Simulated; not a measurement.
Take ZnCu2SnS4 (space group I-4, No. 82; a = 5.414 Å, c = 10.823 Å) as the base.

Levels (PAW, earlier PAW set): r2SCAN (500 eV, no SOC); HSE06 (420 eV, no SOC).

The geometry is relaxed with r2SCAN.

* **r2SCAN band gap**: 0.47 eV

With HSE06 at the same geometry, the band gap grows by 0.83 eV, from 0.47 eV to 1.30 eV.

Single points use the geometry relaxed with r2SCAN. No phonon test of stability was made. All final runs are without spin polarisation.
